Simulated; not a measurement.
A stack in vacuum: Ni, three planes-slab (1×1) on fcc Ir, six planes-slab (1×1), started at antiparallel, no shift (facing atoms over hollows or bridges; layers strained to one cell; started ferromagnetic); the local minimum reached from a spacing of 2.3 Å, and another start can end elsewhere.

Computed with PBE+D3(BJ) (plane waves to 420 eV, PAW). Scalar-relativistic, without spin–orbit coupling; the geometry lies near a switch of the D3 term's coordination numbers. Its k-point mesh 18×18×1, Fermi–Dirac width 0.05 eV. A dipole correction is on.

Task: Predict its spacing and binding.

Result: 
| Property | Result |
|---|---|
| gap between facing atomic planes | 2.06 Å |
| step of the vacuum level across the stack (top less bottom) | -0.72 eV |
| in-plane strain of Ni, three planes-slab against the same thin slab relaxed alone | +11.0 % |
| interaction energy of the frozen layers | -346.0 meV/Å² |
| interaction energy without the D3 term at this geometry | -252.2 meV/Å² |
| work functions of the lower and upper faces | 5.50 and 4.77 eV |
